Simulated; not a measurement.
# SnO: uniaxial strain ε_zz = −2.07 %

Base system: SnO in the litharge type structure (space group P4/nmm, No. 129; a = 3.7934 Å, c = 4.7643 Å; layered, stacked along the Cartesian z axis). Axes: x, y, z lie along a, b, c of the conventional cell.

One thing is altered: uniaxial strain ε_zz = −2.07 %, all other strain components held at zero; the atoms relax in the strained cell.

All numbers come from plane-wave PAW DFT at the r2SCAN+rVV10 level (unnamed code 500 eV), no SOC. Settings: 9×9×7 k-points, 0.05 eV Fermi–Dirac smearing.

```tsv
quantity	base	changed	shift
volume per atom	17.14 Å³	16.78 Å³	-0.355 Å³
space group	P4/nmm (No. 129)	P4/nmm (No. 129)	–
shortest interatomic distance	2.216 Å	2.214 Å	-0.002 Å
energy relative to the base (free energy F)	0 meV/atom	+1.0 meV/atom	+1.0 meV/atom
band gap	0.01 eV	zero (bands overlap by 0.11 eV)	–
stress (xx, yy, zz, yz, xz, xy; compression positive) (rough)	–	(0.3, 0.3, 0.9, 0.0, 0.0, 0.0) GPa	–
```

Final structure:

```
CELL_PARAMETERS angstrom
      3.79339     0.00000     0.00000
      0.00000     3.79339     0.00000
      0.00000     0.00000     4.66569
ATOMIC_POSITIONS crystal
  Sn 0.50000 0.00000 0.24478
  Sn 0.00000 0.50000 0.75522
  O  0.00000 0.00000 0.00000
  O  0.50000 0.50000 0.00000
```

The mesh was chosen for an insulator and is coarse for the gapless case. Without a gap, meshes like the base's 9×9×7 leave anisotropic stresses uncertain by several tenths of a GPa, and small strain energies with them. No phonon test of stability was made. All final runs are without spin polarisation. A zero or small gap of SnO can be the functional's error rather than a property of the material.
